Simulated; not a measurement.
## K, response to strain

Start from K in the bcc (W type) structure (space group Im-3m, No. 229; a = 5.215 Å; relaxed with 0.1 eV smearing). Axes: x, y, z lie along the cube axes.

Strains are applied to the cell and any free atomic positions relax.

Computed with plane-wave PAW DFT at the PBEsol level (unnamed code 420 eV), scalar-relativistic without spin-orbit coupling.

Notes on the quantities. energy relative to the base: free energy F.

| case | volume per atom | energy relative to the base |
|---|---|---|
| base | 70.90 Å³ | 0 meV/atom |
| tensor shear ε_xy = +2.00 % | 70.87 Å³ | [?] |
| tensor shear ε_xy = +0.57 % | 70.90 Å³ | +0.1 meV/atom |
| tensor shear ε_xy = +0.29 % | 70.90 Å³ | 0.0 meV/atom |
| tensor shear ε_xy = +1.14 % | 70.89 Å³ | [?] |
| tensor shear ε_xy = +1.71 % | 70.88 Å³ | [?] |
| tensor shear ε_xy = +0.86 % | 70.89 Å³ | +0.2 meV/atom |
| tensor shear ε_xy = +1.43 % | 70.88 Å³ | [?] |

Task: What belongs in the blanks?

Result: 
- tensor shear ε_xy = +2.00 %, energy relative to the base: +1.0 meV/atom
- tensor shear ε_xy = +1.14 %, energy relative to the base: +0.3 meV/atom
- tensor shear ε_xy = +1.71 %, energy relative to the base: +0.7 meV/atom
- tensor shear ε_xy = +1.43 %, energy relative to the base: +0.5 meV/atom

Whether these cells are dynamically stable was not tested.
